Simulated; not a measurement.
CdS in the zinc blende type, held in plane at the (001) lattices named and relaxed along the normal at PBE; tensile side. Left out are strains over 5 %, unequal in-plane strains and gaps under 0.1 eV.

Values marked by level come from PBE (plane waves to 420 eV, PAW); HSE06 (plane waves to 420 eV, PAW). Geometries and values that name no level are of the first. No spin–orbit coupling; PBE gaps are too small against experiment. HSE06 ran on meshes of its own (5×5×4); its edges and gaps are taken over the mesh and over extra points off it, mostly where PBE has its edges.

```json
[
 {"in-plane lattice of": "InP", "in-plane strain (%)": "0.5900", "HSE06 gap (eV)": "2.01"},
 {"in-plane lattice of": "CdS +1 %", "in-plane strain (%)": "1.000", "HSE06 gap (eV)": "1.98"},
 {"in-plane lattice of": "HgS", "in-plane strain (%)": "1.130", "HSE06 gap (eV)": "1.98"},
 {"in-plane lattice of": "CdSe -3 %", "in-plane strain (%)": "1.440", "HSE06 gap (eV)": "1.96"},
 {"in-plane lattice of": "CdSe -2 %", "in-plane strain (%)": "2.480", "HSE06 gap (eV)": "withheld"},
 {"in-plane lattice of": "CdSe", "in-plane strain (%)": "4.570", "HSE06 gap (eV)": "1.79"}
]
```

Question: Fit y = a + b x to the rows shown by least squares, with x the second column and y the third, and predict the withheld row.

Answer: The fit gives a = 2.039 and b = -0.0546, with a root-mean-square miss of 0.003 on the rows shown. At x = 2.480 it predicts 1.90; the run gives 1.90, a miss of 0.00.
